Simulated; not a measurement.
A geometry from early in the relaxation of O2 on the (0001) surface of alpha quartz (every outer O closed by H; a constructed slab, bottom: O), one in a cell of 22 Å², started at the site 'top O'.

Host crystal: alpha quartz, with a band gap (PBE, scalar-relativistic without spin-orbit coupling).

```yaml
crystal:
  lattice:
    - [5.02113, 0.00000, 0.00000]
    - [-2.51056, 4.34842, 0.00000]
    - [0.00000, 0.00000, 30.50000]
  atoms:
    - { symbol: O, position: [0.61978, 0.80781, 0.34787] }
    - { symbol: O, position: [0.35598, 0.17901, 0.35243] }
    - { symbol: Si, position: [0.46640, 0.49761, 0.37938] }
    - { symbol: O, position: [0.14321, 0.45364, 0.39834] }
    - { symbol: O, position: [0.70545, 0.56648, 0.41985] }
    - { symbol: Si, position: [0.98202, 0.52325, 0.43960] }
    - { symbol: O, position: [0.23799, 0.83134, 0.46449] }
    - { symbol: O, position: [0.83355, 0.24073, 0.47464] }
    - { symbol: Si, position: [0.51735, 0.00066, 0.49951] }
    - { symbol: O, position: [0.59649, 0.76170, 0.52407] }
    - { symbol: O, position: [0.40723, 0.16962, 0.53461] }
    - { symbol: Si, position: [0.46064, 0.47963, 0.55884] }
    - { symbol: O, position: [0.14156, 0.43991, 0.57765] }
    - { symbol: O, position: [0.69025, 0.55124, 0.60003] }
    - { symbol: Si, position: [0.96984, 0.50607, 0.61779] }
    - { symbol: O, position: [0.17428, 0.81689, 0.64649] }
    - { symbol: O, position: [0.80457, 0.18275, 0.64589] }
    - { symbol: H, position: [0.84452, 0.91679, 0.34590] }
    - { symbol: H, position: [0.47675, 0.07390, 0.34935] }
    - { symbol: H, position: [0.39996, 0.92326, 0.64941] }
    - { symbol: H, position: [0.92691, 0.08231, 0.65033] }
    - { symbol: O, position: [0.79303, 0.18460, 0.71912] }
    - { symbol: O, position: [0.98289, 0.19572, 0.74598] }
```

Set-up: 23 atoms, 9.4 Å thick at the start with caps and adatoms under the adsorbate (thin: gaps and levels are the slab's own); mesh 5x5x1; 0.01 eV smearing; dipole correction on; one frame; no symmetry held; spin-polarised from one start with parallel moments (other orders not tried), no spin-orbit, no U.

Q: Which of the free atoms feel forces over three tenths of the largest in PBE with D3(BJ) dispersion run with an electronic-structure code, and what are they? Held atoms (counted from 1): 1, 2, 3, 4, 5, 6, 7, 8, 18, 19.

A: 

| atom | Fx (eV/Å) | Fy | Fz |
|---|---|---|---|
| O22 | 0.56 | 0.02 | 1.97 |
| O17 | 0.11 | -0.18 | -0.83 |
| O23 | -0.61 | -0.02 | -0.53 |
